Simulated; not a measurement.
# Input and output of a self-consistent single point for SrClF (P4/nmm, 6 atoms in the cell) (unnamed code)

Level of theory: LDA (PW92), default PAW files made with PBE (plane waves; the unnamed code).

The input file:

Unnamed-code input:
```yaml
# SrClF
crystal:
  lattice:
    - [4.12590000, 0.00000000, 0.00000000]
    - [0.00000000, 4.12590000, 0.00000000]
    - [0.00000000, 0.00000000, 6.95790000]
  atoms:
    - { symbol: Sr, position: [0.50000000, 0.00000000, 0.20150000] }
    - { symbol: Sr, position: [0.00000000, 0.50000000, 0.79850000] }
    - { symbol: F, position: [0.00000000, 0.00000000, 0.00000000] }
    - { symbol: F, position: [0.50000000, 0.50000000, 0.00000000] }
    - { symbol: Cl, position: [0.50000000, 0.00000000, 0.64290000] }
    - { symbol: Cl, position: [0.00000000, 0.50000000, 0.35710000] }
kpoints:
  mp_grid: { grid: [7, 7, 4] }
hamiltonian:
  xc: lda
  pseudopotentials: { kind: paw }
scf:
  occupations: { method: methfessel_paxton, width: 0.0037 Ry }
output:
  forces: true
  eigenvalues: true
  stress: true
```

The program printed (abridged):

```
WARN basis.ecutwfc = 420 eV, the default
WARN dft: RAYON_NUM_THREADS=1 ignored (pool sized by the plan → 1); use --threads N
Pseudopotentials: kind: paw
Pseudopotential: Sr, paw, valence charge 10
Pseudopotential: F, paw, valence charge 7
Pseudopotential: Cl, paw, valence charge 7
Crystal: 6 atoms, lattice volume = 118.445 Å³
Basis set: ecut = 420 eV, 2311 PW (Γ)
Bands: 30, of which v1, the nominal top of the filled ones, is band 24 counted from 1 (23 counted from 0)
Symmetry: 16 space group operations
Space group: P4/nmm (ITA 129), of the structure as read, at distance tolerance 4.9e-5 Å
k-points: 30 of 196
PAW frozen core: Sr, regenerated for the run's functional, and the local potential with it
PAW frozen core: F, regenerated for the run's functional, and the local potential with it
PAW frozen core: Cl, regenerated for the run's functional, and the local potential with it
Initial density: superposition of atomic densities (neutral atoms: chi_scale 0, normalization atom), corrected by the library's trained network
Initial wavefunctions: pseudopotential atomic-orbital guess
Eigensolver: davidson
Functional: x = slater, c = lda
SCF iter   1: F=—  HF=-10578.736984 eV  |F-HF|=—  |Δ(HF+E_count)|=         —  Δρ=1.27e-2  dr2=1.48e-1  ethr=1.77e-3  ⟨swp⟩=9.3  Hψ=5536  notcnv=0
all-band conjugate gradients solve this SCF's bands
preconditioner: auto → Resta (q_TF=auto, 2.347 Å⁻¹)
SCF iter   2: F=—  HF=-10578.696300 eV  |F-HF|=—  |Δ(HF+E_count)|=   4.07e-2  S|Δr|=    0.00e0  Δρ=4.46e-3  dr2=1.34e-2  ethr=3.09e-4  ⟨swp⟩=2.8  Hψ=1984  notcnv=0  defer=44
SCF iter   3: F=—  HF=-10578.693273 eV  |F-HF|=—  |Δ(HF+E_count)|=   3.03e-3  S|Δr|=    0.00e0  Δρ=1.94e-3  dr2=3.32e-3  ethr=2.79e-5  ⟨swp⟩=2.0  Hψ=1279  notcnv=0  defer=45
SCF iter   4: F=—  HF=-10578.692468 eV  |F-HF|=—  |Δ(HF+E_count)|=   8.05e-4  S|Δr|=    0.00e0  Δρ=3.74e-4  dr2=9.90e-5  ethr=6.93e-6  ⟨swp⟩=2.0  Hψ=1163  notcnv=0  defer=45
SCF iter   5: F=—  HF=-10578.692467 eV  |F-HF|=—  |Δ(HF+E_count)|=   8.72e-7  S|Δr|=    0.00e0  Δρ=6.26e-5  dr2=2.85e-6  ethr=2.06e-7  ⟨swp⟩=2.3  Hψ=1339  notcnv=0  defer=45
SCF iter   6: F=—  HF=-10578.692468 eV  |F-HF|=—  |Δ(HF+E_count)|=   1.36e-6  S|Δr|=    0.00e0  Δρ=1.67e-5  dr2=2.79e-7  ethr=5.93e-9  ⟨swp⟩=2.1  Hψ=1518  notcnv=0  defer=45
SCF iter   7: F=-10578.692468 eV  HF=-10578.692468 eV  |F-HF|=4.31e-10  |Δ(HF+E_count)|=   6.49e-8  S|Δr|=    0.00e0  Δρ=2.38e-6  dr2=5.71e-9  ethr=2.08e-10  ⟨swp⟩=11.3  Hψ=4718  notcnv=0
SCF 1 converged in 7 iterations: F = -10578.692468 eV  dr2 = 5.71e-9
SCF converged after 7 iterations
Stability not checked (fill_not_monotonic)
Free energy (F): -10578.692468 eV
Harris-Foulkes:  -10578.692468 eV  (|F-HF|=4.31e-10)
Internal energy: -10578.692468 eV  (E = F + TS)
E sigma→0 (E₀):  -10578.692468 eV
Fermi energy:    7.098587 eV
Step filling:    the computed levels leave a gap of 5.6081 eV = 111.4 smearing widths
--- Per-component energies (eV) ---
  E_band       = -257.209423
  E_kinetic    = 1224.097903
  E_local      = -3079.786371  (includes V_loc(G=0)·N_el)
  E_nonlocal   = 623.773549
  E_hartree    = 981.562316
  E_xc         = -712.992775
  E_vxc        = -771.111488  (∫ρ·V_xc dr)
  E_paw        = -6819.673072  (= ΣΔE_a)
  E_vpaw       = -217.310051  (= ΣTr[D̂ρ^β])
  E_aug_tail   = 0.004263  (compensation charges beyond the density's cutoff)
  E_ewald      = -2796.874040
  E_core_change = 1.195758  (= ΣΔE_core)
  E_smearing   = -0.000000  (= −TS)
  E_closure    = 0.000000  (closes the sum)
  Σ components = -10578.692468   (vs F -10578.692468, Δ=0.00e0)
--- Forces (eV/Å), atoms counted from 1 ---
  atom   1  Sr     0.00000000     0.00000000    -0.24180171
  atom   2  Sr     0.00000000     0.00000000     0.24180171
  atom   3  F      0.00000000     0.00000000     0.00000000
  atom   4  F      0.00000000     0.00000000    -0.00000000
  atom   5  Cl     0.00000000     0.00000000     0.06353551
  atom   6  Cl     0.00000000     0.00000000    -0.06353551
  max |Σ_I F_I| component: 0.00e0 eV/Å
--- Stress (GPa, compression-positive) ---
       -4.439521       0.000000       0.000000
        0.000000      -4.439521       0.000000
        0.000000       0.000000      -4.244435
  P = ⅓ Tr σ = -4.3745 GPa (-43.745 kbar)
  The stress holds the Pulay correction. Without it, at fixed plane waves, as pw.x and ABINIT print it: P = -4.6624 GPa
--- Band table (eV; the first three rows and the last of 30) ---
  k-point 0: bands = ["-27.4695", "-27.4236", "-16.3578", "-15.9552", "-9.5829", "-9.5601", "-9.5601", "-9.4537", "-9.4280", "-9.4280", "-8.0664", "-7.9215", "1.2605", "1.3701", "1.3701", "1.6601", "2.4368", "2.4368", "2.9042", "3.3240", "3.3240", [...]
  k-point 1: bands = ["-27.4687", "-27.4244", "-16.3580", "-15.9552", "-9.6814", "-9.5566", "-9.5566", "-9.4317", "-9.4317", "-9.3433", "-8.0805", "-7.9112", "1.2177", "1.3706", "1.3706", "1.6573", "2.4014", "2.4014", "3.0331", "3.3910", "3.3910", [...]
  k-point 2: bands = ["-27.4679", "-27.4252", "-16.3581", "-15.9552", "-9.7374", "-9.5527", "-9.5527", "-9.4356", "-9.4356", "-9.2750", "-8.0949", "-7.9012", "1.1753", "1.3713", "1.3713", "1.6554", "2.3690", "2.3690", "3.2815", "3.4581", "3.4581", [...]
  k-point 29: bands = ["-27.4200", "-27.4178", "-16.2818", "-16.2624", "-9.6998", "-9.6136", "-9.5958", "-9.5540", "-9.3187", "-9.3020", "-7.9621", "-7.9484", "0.9684", "1.0520", "1.9337", "1.9356", "2.4494", "2.4867", "2.6162", "2.6220", "3.6330", [...]
```

The run converged in 7 iterations.

The starting cell comes from a database of published, mostly measured structures (it also holds non-ambient and calculated ones), without a prior relaxation at this level. With a pressure of about -4 GPa the cell is away from its equilibrium volume at this level. The unnamed code's pressure includes its estimate of the finite-basis (Pulay) stress.
